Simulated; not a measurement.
By PBEsol, the system below comes out a metal.

Crystal: Ni (Fm-3m, fcc (Cu type), 1 atom a cell, 10.5 Å³ an atom, -2 GPa at this level); planes in its conventional cell. The ferromagnetic order is imposed.

These are PBEsol (plane waves, PAW) values and carry that method's errors.

G/A = (e²/h) × open channels of both spins per area, as a mean over 0.1 eV about the Fermi level, without spin-orbit coupling, for the cells as given.

```csv
plane,area (Å²),G/A (10¹⁵ S/m²)
(111),5.2,1.8
(001),6.0,?
(110),8.5,?
```

Problem. What belongs in the gaps?

Solution. 
- (001), G/A (10¹⁵ S/m²): 1.9
- (110), G/A (10¹⁵ S/m²): 1.9
